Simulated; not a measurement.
**Defect calculation: Cr_Si in silicon**

All values below come from PBE, PAW (plane waves to 420 eV). A 2×2×2 supercell of 64 sites was used; the energies come from a 2×2×2 shifted sampling of its zone. Site at the start: the Si site. Energies of charged states are corrected for periodic images (point charge plus alignment at distant sites). Dielectric constants: PBE linear response of the host. Host gap at this level: 0.61 eV. These values are not converged in cell size to better than tenths of an eV. The semilocal functional narrows the gap, so deep levels can fall outside it. Spin–orbit coupling is left out, and no Hubbard U is applied to the open shells. Each state is the lowest found from its start.

Formation energies E_f are given with the Fermi level at the valence-band maximum. Chemical conditions: host crystal and elements as references (Δμ(Si) = 0.00 eV, Δμ(Cr) = 0.00 eV; Cr taken from its element, since no compound that bounds it was computed at this level; only phases computed here count, gases as isolated molecules at 0 K). Reference phases: Cr: bcc Cr, antiferromagnetic, Si: silicon.

```
charge         moment (μB)  point group  largest move off a lattice site (Å)  image correction with alignment (eV)  E_f, host crystal and elements as references (eV)  above the lowest spin state (eV)
------  ------------------  -----------  -----------------------------------  ------------------------------------  -------------------------------------------------  --------------------------------
+1†                    3.0            –                                 0.06                                  0.11                                                  –                              0.00
0                      2.0           Td                                 0.03                                  0.00                                               2.49                              0.00
0†      not spin-polarised            –                                 0.01                                  0.00                                               3.44                              0.95
−1†                    3.0            –                                 0.03                                  0.09                                                  –                              0.00
−1†                    3.0            –                                 0.03                                  0.09                                                  –                              0.00
−2†                    4.0            –                                 0.03                                  0.39                                                  –                              0.00
−2†     not spin-polarised            –                                 0.06                                  0.44                                                  –                              0.25
```

† Not settled in this cell, so no level is given: charge +1: a level filled in part, carriers not clearly localised, level within 0.1 eV of a band edge or past it; charge −1: a level filled in part, carriers not clearly localised, level within 0.1 eV of a band edge or past it; charge −2: a level filled in part, carriers not clearly localised, level within 0.1 eV of a band edge or past it.

Point groups are those of the whole cell at tolerances of 0.03 and 0.1 Å ("near" where only the looser one holds); none is given for unsettled states.

Starting moments that weren't kept: charge +1 began with 1 μB and ended with 3.0; charge −1 began with 1 μB and ended with 3.0.

All states together cost roughly 110 core-minutes.
